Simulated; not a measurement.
Rock-salt MgS under load (space group lowered to R-3m), the program with PBEsol with spin-orbit coupling, rigid bands. Condition of this run: uniaxial stress along [111] of 2 GPa (compression positive) (the target of the relaxation). Band gap 2.61 eV, N_c = 1.68e19 cm⁻³ and N_v = 3.09e19 cm⁻³ at 300 K, direction-averaged conductivity masses of 0.354 mₑ (electrons) and 0.747 mₑ (holes, which are much lighter along [111] than across it). Take k_BT = 0.02585 eV.

Find the intrinsic carrier density and the intrinsic Fermi level.

n_i = √(N_c N_v) exp(−E_g/2k_BT) = 2.28e19 × exp(−50.48) = 2.7e-3 cm⁻³. The level lies (k_BT/2) ln(N_v/N_c) = 8 meV from mid-gap (positive towards the conduction band). Each 0.1 eV added to the gap lowers n_i by a factor of 6.9.

A film of it is 8 nm thick. Estimate the confinement energies in an infinite well.

ħ²π²/(2m t²) = 0.376 eV·nm²/(m/mₑ × t²) gives 16.6 meV for electrons and 7.87 meV for holes, so the gap would widen to about 2.63 eV. Finite barriers and nonparabolic bands lower this, and with several valleys or bands the heaviest mass along the normal sets the lowest level, not this average.

What thermal injection velocity √(2k_BT/πm) limits a ballistic channel?

9.04e6 cm/s for electrons and 6.22e6 cm/s for holes, a ratio of √(m_h/m_e) = 1.45, for dilute carriers and with the averaged masses; the holes' true value depends strongly on the channel's direction.

Rigid bands with the computed gap, which PBEsol underestimates, so the real n_i is lower by many orders of magnitude; masses take one relaxation time for all states.
